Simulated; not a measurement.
# Response to strain in HfN

Take HfN in the rock salt structure (space group Fm-3m, No. 225; a = 4.526 Å; relaxed with 0.1 eV smearing) as the base.

Strains are applied to the cell and any free atomic positions relax.

Computed with r2SCAN, without spin-orbit coupling.

Candidates:
(a) isotropic strain +0.50 %
(b) isotropic strain +2.50 %
(c) isotropic strain +1.50 %

Notes on the quantities. energy relative to the base: free energy F.

**Question.** Order them by energy relative to the base, highest first.

**Answer.** (b) isotropic strain +2.50 % (+53 meV/atom), (c) isotropic strain +1.50 % (+20 meV/atom), (a) isotropic strain +0.50 % (+2.3 meV/atom)

Whether these cells are dynamically stable was not tested. All final runs are without spin polarisation. An odd electron count without spin: HfN.
